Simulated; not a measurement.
A geometry from early in the relaxation of Li on the 1x1 (100) surface of cubic SrTiO3 (a phase of room or higher temperature, not the 0 K ground state) (cut with top plane 2 O + Ti), one in a 1x1 cell, started at the site 'top O'.

Host crystal: cubic SrTiO3, with a band gap (PBE, scalar-relativistic without spin-orbit coupling).

```
CELL_PARAMETERS angstrom
      3.93679     0.00000     0.00000
      0.00000     3.93679     0.00000
      0.00000     0.00000    27.00000
ATOMIC_POSITIONS crystal
  O  0.00000 0.50000 0.35501
  O  0.50000 0.00000 0.35501
  Ti 0.50000 0.50000 0.35833
  O  0.50000 0.50000 0.42677
  Sr 0.00000 0.00000 0.42244
  O  0.00000 0.50000 0.50068
  O  0.50000 0.00000 0.50071
  Ti 0.50000 0.50000 0.49991
  O  0.50000 0.50000 0.57350
  Sr 0.00000 0.00000 0.57062
  O  0.00000 0.50000 0.64824
  O  0.50000 0.00000 0.64556
  Ti 0.50000 0.50000 0.64182
  Li 0.00000 0.50000 0.72362
```

Set-up: 14 atoms, 7.8 Å thick at the start under the adsorbate (thin: gaps and levels are the slab's own); mesh 6x6x1; 0.01 eV smearing; dipole correction on; one frame; start symmetry kept, larger cells not searched; spin-polarised, no spin-orbit, no U, no dispersion correction.

**Question.** Which of the free atoms feel forces over three tenths of the largest in PBE, and what are they? Held atoms (counted from 1): 1, 2, 3, 4, 5.

**Answer.** 

```json
[
 {"atom": "O11", "Fx (eV/Å)": "0.00", "Fy": "0.00", "Fz": "0.95"},
 {"atom": "Ti13", "Fx (eV/Å)": "0.00", "Fy": "0.00", "Fz": "-0.69"},
 {"atom": "Ti8", "Fx (eV/Å)": "0.00", "Fy": "0.00", "Fz": "-0.53"},
 {"atom": "Li14", "Fx (eV/Å)": "0.00", "Fy": "0.00", "Fz": "-0.48"},
 {"atom": "Sr10", "Fx (eV/Å)": "0.00", "Fy": "0.00", "Fz": "0.32"}
]
```
